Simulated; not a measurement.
Start from CsPbBr3 in the cubic perovskite structure (space group Pm-3m, No. 221; a = 6.003 Å). Axes: x, y, z lie along the cube axes.

Method: PBE (PAW; 420 eV plane waves; without spin-orbit coupling).

Base values:

| Property | Result |
|---|---|
| Band gap | 1.78 eV |
| Hole mass | 0.18 mₑ (at R) |

It is then changed as follows: compressive biaxial strain of 1.50 % in the plane normal to [111], as in epitaxy on a mismatched substrate; the out-of-plane cell vector and the atoms relax.

Question: Predict the new out-of-plane strain, energy relative to the base, band gap and hole mass.

Answer: The out-of-plane strain is +1.96 %; the energy goes up by 1.2 meV/atom; the band gap drops by 0.07 eV to 1.71 eV; the hole mass changes from 0.18 mₑ (at R) to 0.16 mₑ along k, 0.17 mₑ across (at R).

Spin-orbit coupling, missing from the scalar runs, can matter with Pb. Effective masses come from finite differences of ±0.01 Å⁻¹. Along k means along the line from Γ to the band edge. No phonon test of stability was made. Many cubic perovskites are stable only at high temperature; tilts and polar distortions were not tested. This is not the structure that CsPbBr3 has at room temperature and ambient pressure.
